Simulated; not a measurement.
Starting geometry of a relaxation of a model of amorphous Si42O42C21, as a machine-learned potential (CHGNet) left it. It is a model cell: composition and starting density were chosen by hand, and all elements were melted together.

```yaml
crystal:
  lattice:
    - [11.71822, 0.00000, 0.00000]
    - [0.00000, 11.71822, 0.00000]
    - [0.00000, 0.00000, 11.71822]
  atoms:
    - { symbol: Si, position: [0.71128, 0.48546, 0.29260] }
    - { symbol: Si, position: [0.17261, 0.38446, 0.50481] }
    - { symbol: Si, position: [0.96200, 0.08179, 0.04754] }
    - { symbol: Si, position: [0.00886, 0.27277, 0.76995] }
    - { symbol: Si, position: [0.66809, 0.08642, 0.73358] }
    - { symbol: Si, position: [0.77170, 0.02636, 0.20919] }
    - { symbol: Si, position: [0.11513, 0.88739, 0.98751] }
    - { symbol: Si, position: [0.33921, 0.01406, 0.39374] }
    - { symbol: Si, position: [0.01552, 0.86343, 0.53193] }
    - { symbol: Si, position: [0.36712, 0.40708, 0.33396] }
    - { symbol: Si, position: [0.41165, 0.45149, 0.11826] }
    - { symbol: Si, position: [0.43923, 0.52252, 0.81038] }
    - { symbol: Si, position: [0.89630, 0.38363, 0.15888] }
    - { symbol: Si, position: [0.97779, 0.58002, 0.24814] }
    - { symbol: Si, position: [0.16502, 0.95667, 0.72847] }
    - { symbol: Si, position: [0.61955, 0.51986, 0.99092] }
    - { symbol: Si, position: [0.57232, 0.83831, 0.20327] }
    - { symbol: Si, position: [0.47445, 0.25225, 0.75606] }
    - { symbol: Si, position: [0.63449, 0.93625, 0.90183] }
    - { symbol: Si, position: [0.20120, 0.64128, 0.85711] }
    - { symbol: Si, position: [0.68576, 0.83425, 0.38135] }
    - { symbol: Si, position: [0.91734, 0.37129, 0.41400] }
    - { symbol: Si, position: [0.89690, 0.50173, 0.75830] }
    - { symbol: Si, position: [0.82959, 0.15795, 0.91277] }
    - { symbol: Si, position: [0.49362, 0.60925, 0.38184] }
    - { symbol: Si, position: [0.80446, 0.68922, 0.57692] }
    - { symbol: Si, position: [0.77860, 0.21943, 0.46434] }
    - { symbol: Si, position: [0.20250, 0.21163, 0.06589] }
    - { symbol: Si, position: [0.50997, 0.21484, 0.42631] }
    - { symbol: Si, position: [0.41856, 0.77883, 0.30874] }
    - { symbol: Si, position: [0.27217, 0.15822, 0.60629] }
    - { symbol: Si, position: [0.30245, 0.61521, 0.18242] }
    - { symbol: Si, position: [0.01698, 0.57991, 0.91016] }
    - { symbol: Si, position: [0.85467, 0.79063, 0.87039] }
    - { symbol: Si, position: [0.42981, 0.11192, 0.98417] }
    - { symbol: Si, position: [0.77913, 0.40123, 0.97716] }
    - { symbol: Si, position: [0.71203, 0.75685, 0.08628] }
    - { symbol: Si, position: [0.90758, 0.00616, 0.43650] }
    - { symbol: Si, position: [0.52691, 0.08654, 0.18683] }
    - { symbol: Si, position: [0.06067, 0.43072, 0.04884] }
    - { symbol: Si, position: [0.87177, 0.81818, 0.21338] }
    - { symbol: Si, position: [0.67484, 0.90004, 0.62089] }
    - { symbol: O, position: [0.96936, 0.39358, 0.70573] }
    - { symbol: O, position: [0.93015, 0.69262, 0.94097] }
    - { symbol: O, position: [0.38361, 0.22462, 0.65453] }
    - { symbol: O, position: [0.49943, 0.18144, 0.08651] }
    - { symbol: O, position: [0.23517, 0.06388, 0.30813] }
    - { symbol: O, position: [0.83594, 0.57756, 0.65728] }
    - { symbol: O, position: [0.19573, 0.09541, 0.70318] }
    - { symbol: O, position: [0.71395, 0.06821, 0.87162] }
    - { symbol: O, position: [0.61549, 0.89350, 0.49440] }
    - { symbol: O, position: [0.45138, 0.56913, 0.56951] }
    - { symbol: O, position: [0.45379, 0.34218, 0.42483] }
    - { symbol: O, position: [0.92495, 0.75706, 0.55769] }
    - { symbol: O, position: [0.59672, 0.95222, 0.74790] }
    - { symbol: O, position: [0.31671, 0.75271, 0.20895] }
    - { symbol: O, position: [0.53675, 0.42918, 0.05936] }
    - { symbol: O, position: [0.91952, 0.70434, 0.28231] }
    - { symbol: O, position: [0.97523, 0.12290, 0.37748] }
    - { symbol: O, position: [0.46796, 0.38454, 0.78725] }
    - { symbol: O, position: [0.19728, 0.25029, 0.53312] }
    - { symbol: O, position: [0.80046, 0.44273, 0.84039] }
    - { symbol: O, position: [0.60252, 0.20670, 0.71627] }
    - { symbol: O, position: [0.13384, 0.95487, 0.86376] }
    - { symbol: O, position: [0.24773, 0.43497, 0.40163] }
    - { symbol: O, position: [0.44447, 0.17481, 0.86339] }
    - { symbol: O, position: [0.65823, 0.62574, 0.07240] }
    - { symbol: O, position: [0.16328, 0.33555, 0.01087] }
    - { symbol: O, position: [0.65545, 0.09779, 0.24017] }
    - { symbol: O, position: [0.03910, 0.40294, 0.47619] }
    - { symbol: O, position: [0.21960, 0.45177, 0.62151] }
    - { symbol: O, position: [0.75044, 0.26109, 0.96468] }
    - { symbol: O, position: [0.20135, 0.61544, 0.71217] }
    - { symbol: O, position: [0.72431, 0.77606, 0.65997] }
    - { symbol: O, position: [0.36685, 0.88110, 0.39502] }
    - { symbol: O, position: [0.08567, 0.13974, 0.07250] }
    - { symbol: O, position: [0.64730, 0.22717, 0.41435] }
    - { symbol: O, position: [0.29141, 0.12325, 0.00152] }
    - { symbol: O, position: [0.98905, 0.94428, 0.02713] }
    - { symbol: O, position: [0.81680, 0.34733, 0.51210] }
    - { symbol: O, position: [0.31849, 0.05724, 0.52286] }
    - { symbol: O, position: [0.89081, 0.19364, 0.79317] }
    - { symbol: O, position: [0.04779, 0.92600, 0.65786] }
    - { symbol: O, position: [0.55894, 0.56714, 0.87260] }
    - { symbol: C, position: [0.33249, 0.56131, 0.03229] }
    - { symbol: C, position: [0.81163, 0.08593, 0.53430] }
    - { symbol: C, position: [0.87230, 0.47316, 0.30008] }
    - { symbol: C, position: [0.32269, 0.55946, 0.91534] }
    - { symbol: C, position: [0.50632, 0.97634, 0.99081] }
    - { symbol: C, position: [0.87898, 0.13183, 0.16516] }
    - { symbol: C, position: [0.65736, 0.59437, 0.39232] }
    - { symbol: C, position: [0.90684, 0.21957, 0.34967] }
    - { symbol: C, position: [0.89201, 0.23299, 0.22414] }
    - { symbol: C, position: [0.81314, 0.92252, 0.32733] }
    - { symbol: C, position: [0.39193, 0.56234, 0.65957] }
    - { symbol: C, position: [0.43036, 0.11915, 0.31678] }
    - { symbol: C, position: [0.42442, 0.53421, 0.26185] }
    - { symbol: C, position: [0.26753, 0.55109, 0.64907] }
    - { symbol: C, position: [0.50991, 0.95304, 0.10884] }
    - { symbol: C, position: [0.75796, 0.03275, 0.62446] }
    - { symbol: C, position: [0.72144, 0.68168, 0.44091] }
    - { symbol: C, position: [0.31062, 0.14932, 0.27705] }
    - { symbol: C, position: [0.72980, 0.82525, 0.94737] }
    - { symbol: C, position: [0.27856, 0.23735, 0.20049] }
    - { symbol: C, position: [0.34234, 0.33558, 0.19909] }
```

The numbers are results of PBE, scalar-relativistic without spin-orbit coupling (plane waves to 420 eV, PAW), not measurements. Sampling: the zone centre alone; Fermi-Dirac width 0.02 eV; no spin polarisation. The cell may change its volume and shape.

Bonds are counted up to Si-Si 2.60 Å, Si-O 2.18 Å, Si-C 2.19 Å, O-O 1.58 Å, O-C 1.70 Å, C-C 1.78 Å. Two cations that share two anions don't count as bonded, nor two that share one unless they lie closer than Si-Si 2.38 Å, Si-C 2.00 Å, C-C 1.63 Å.

**Question.** What does the relaxation do?

**Answer.** The energy falls by 113 meV/atom in 82 steps, and the largest force component goes from 1.86 to 0.012 eV/Å. The run converged. The volume changes by -4.4 %, to 1537.7 Å³ (the energy change holds a step of up to some meV/atom where a fresh plane-wave basis is taken at the new cell). Stress components of up to 0.0 GPa stay. Mean coordination at one set of cut-offs: Si 3.60 to 3.88, O 2.02 to 2.05, C 3.24 to 3.38. A later run seeded with moments kept them and lay lower, so this end isn't the lowest state found.

**Question.** Which 6 atoms move most, and how (Å, apart from the cell's own change and a common shift)?

**Answer.** 
```csv
atom,dx,dy,dz
O73,0.16,0.08,-2.38
O52,-0.69,1.48,0.97
Si4,-0.79,-0.35,-1.41
O83,1.20,-0.76,-0.79
O64,-1.08,-0.37,-0.85
O66,0.78,0.83,0.48
```
